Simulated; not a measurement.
Candidates (primitive cells; geometry: cell and atoms relaxed with PBEsol):
A. Zr (P6_3/mmc), a = b = 3.1883 Å, c = 5.1076 Å, α = β = 90.00°, γ = 120.00°
B. Zn (P6_3/mmc), a = b = 2.572 Å, c = 5.048 Å, α = β = 90.00°, γ = 120.00°
C. Os (P6_3/mmc), a = b = 2.726 Å, c = 4.317 Å, α = β = 90.00°, γ = 120.00°

**Question.** Order them by density of states at the Fermi level per atom (highest first) at the level the program with PBEsol, rigid bands.

**Answer.** A (1.00 states/eV), C (0.59 states/eV), B (0.20 states/eV)

Metals at this level; values at 300 K, both spins, means over directions. As a rough test of the mesh, the Fermi surface's area from every second k point differs by up to 13 %. Spin-orbit coupling is left out. Zn's cell is not fully relaxed on this mesh: it is still under 2.3 GPa of tension along c and 1.2 GPa of compression in the plane, so its c/a is too large.

The missing spin-orbit coupling matters most for Os (P6_3/mmc).
